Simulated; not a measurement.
Elastic constant C11 (GPa) of solids drawn from the class of intermetallic compounds, at two levels: PBE (PAW), and r²SCAN (plane waves, PAW).

```json
[
 {"solid": "CsCl-type RuAl", "PBE": "315", "r²SCAN": "347", "shift (%)": "+10.2"},
 {"solid": "L1₀ (CuAu-type) TiAl", "PBE": "194", "r²SCAN": "211", "shift (%)": "+8.8"},
 {"solid": "CsCl-type CuZn", "PBE": "125", "r²SCAN": "147", "shift (%)": "+17.6"},
 {"solid": "L1₂ (Cu3Au-type) Al3Sc", "PBE": "180", "r²SCAN": "198", "shift (%)": "+10.0"},
 {"solid": "CsCl-type PdIn", "PBE": "128", "r²SCAN": "154", "shift (%)": "+20"},
 {"solid": "fluorite AuAl2", "PBE": "139", "r²SCAN": "160", "shift (%)": "+15.1"},
 {"solid": "fluorite PtAl2", "PBE": "172", "r²SCAN": "191", "shift (%)": "+11.0"},
 {"solid": "L1₂ (Cu3Au-type) Pt3Ti", "PBE": "345", "r²SCAN": "375", "shift (%)": "+8.7"},
 {"solid": "L1₀ (CuAu-type) CuAu", "PBE": "162", "r²SCAN": "174", "shift (%)": "+7.4"}
]
```

The shifts run from +7.4 % to +20 %, with a median of +10.2 %.

Over all 9 rows r²SCAN is the larger in 9.

The program's runs of these crystals have no spin polarisation. A magnetic state wasn't tried for L1₀ (CuAu-type) TiAl, L1₂ (Cu3Au-type) Al3Sc, CsCl-type PdIn, fluorite PtAl2, L1₂ (Cu3Au-type) Pt3Ti with meta-GGA or hybrid levels, which favour moments.

Spin–orbit coupling is left out, also for the solids with elements from indium on (CsCl-type PdIn, fluorite AuAl2, fluorite PtAl2, L1₂ (Cu3Au-type) Pt3Ti, L1₀ (CuAu-type) CuAu); its size isn't shown.

For the two L1₀ solids, C11 is along the a axis of the two-atom primitive tetragonal cell, which is the [110] direction of the usual four-atom L1₀ cell, so it isn't the C11 of that larger cell.

Each level is taken at its own relaxed cell. The program's density-functional and Hartree–Fock values are scalar-relativistic unless marked +SOC, with PAW data made under PBE.
